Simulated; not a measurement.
InAgTe2: uniaxial strain ε_xx = +1.50 %

Base system: InAgTe2 in the chalcopyrite structure (space group I-42d, No. 122; a = 6.5687 Å, c = 12.9994 Å). Axes: x, y, z lie along a, b, c of the conventional cell.

Modification: uniaxial strain ε_xx = +1.50 %, all other strain components held at zero; the atoms relax in the strained cell.

Calculations: PBE, spin-orbit coupling left out. Settings: 7×7×7 k-points, 0.05 eV Fermi–Dirac smearing.

The volume per atom goes up by 0.526 Å³ (35.06 Å³ → 35.58 Å³) and the space group goes from I-42d (No. 122) to I2_12_12_1 (No. 24). The shortest interatomic distance grows by 0.0163 Å, from 2.813 Å to 2.830 Å and the energy increases by 1.1 meV/atom. The pressure (mean of the normal stresses, compression positive) goes from zero to -0.5 GPa and the band gap goes from 0.05 eV to zero (uncertain: the Fermi level lies in a band; the base alone). The stress (xx, yy, zz, yz, xz, xy; compression positive) amounts to (-0.7, -0.4, -0.4, 0.0, 0.0, 0.0) GPa (rough).

Cost of the whole job for the changed cell (relaxation, final SCF and bands): very roughly 10 core-minutes.

Without a gap, meshes like the base's 7×7×7 leave anisotropic stresses uncertain by several tenths of a GPa, and small strain energies with them. Spin-orbit coupling, missing from the scalar runs, can matter with Te. No phonon test of stability was made. All final runs are without spin polarisation. Gaps under 0.05 eV, about the width of the smearing, are given as zero. A zero or small gap of InAgTe2 can be the functional's error rather than a property of the material.
